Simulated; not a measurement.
## HgTe: response to strain

The reference is HgTe in the zinc blende structure (space group F-43m, No. 216; a = 6.573 Å). Axes: x, y, z lie along the cube axes.

Strains are applied to the cell and any free atomic positions relax; under biaxial strain the out-of-plane vector relaxes too.

All numbers come from r2SCAN (PAW, no spin-orbit coupling).

Candidates:
(a) biaxial strain −2.00 %, plane normal [001], relaxed out of plane
(b) biaxial strain −1.50 %, plane normal [001], relaxed out of plane
(c) biaxial strain −3.00 %, plane normal [001], relaxed out of plane
(d) biaxial strain −1.00 %, plane normal [001], relaxed out of plane
(e) biaxial strain −2.50 %, plane normal [001], relaxed out of plane

Notes on the quantities. energy relative to the base: free energy F.

Task: Order them by energy relative to the base, highest first.

Result: (c) biaxial strain −3.00 %, plane normal [001], relaxed out of plane (+7.9 meV/atom), (e) biaxial strain −2.50 %, plane normal [001], relaxed out of plane (+5.4 meV/atom), (a) biaxial strain −2.00 %, plane normal [001], relaxed out of plane (+3.4 meV/atom), (b) biaxial strain −1.50 %, plane normal [001], relaxed out of plane (+1.9 meV/atom), (d) biaxial strain −1.00 %, plane normal [001], relaxed out of plane (+0.8 meV/atom)

No phonon test of stability was made. The final runs are not spin-polarised.
